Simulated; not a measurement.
SrTiO₃ (Pm-3m) under hydrostatic pressure: band gap by PBEsol with spin-orbit coupling, rigid bands (plane waves, PAW). The unloaded cell, whose axes the loads refer to:

```xyz
5
Lattice="3.8911 0.0000 0.0000 0.0000 3.8911 0.0000 0.0000 0.0000 3.8911" Properties=species:S:1:pos:R:3 pbc="T T T"
Sr     0.0000     0.0000     0.0000
Ti     1.9456     1.9456     1.9456
O      1.9456     0.0000     1.9456
O      0.0000     1.9456     1.9456
O      1.9456     1.9456     0.0000
```

```csv
hydrostatic pressure (GPa),volume per atom (Å³),band gap (eV)
-2,11.91,1.82
0,11.78,1.84
2,11.66,1.86
5,11.49,1.88
10,11.23,?
```

Problem. Fit a straight line to band gap against the load over the rows given, and predict the row at 10 GPa.

Solution. The means are x̄ = 1.250 GPa and ȳ = 1.8500; Σ(x − x̄)(y − ȳ) = 0.2300 and Σ(x − x̄)² = 26.75, so the slope is 8.60 meV per GPa, and the rows given lie within 3.6 meV of the line. At 10 GPa the line gives 1.93 eV; the calculation gives 1.92 eV, 0.27 % from it.

Problem. With all rows, what volume deformation potential dE_g/d ln V follows?

Solution. A line through E_g against ln V has the slope -1.7 eV, so the gap opens under compression.

 Stresses and pressures are the targets of the relaxation. Gaps are resolved to about 0.01 eV. The structure type is held at every load. Geometry: cell and atoms relaxed with PBEsol.
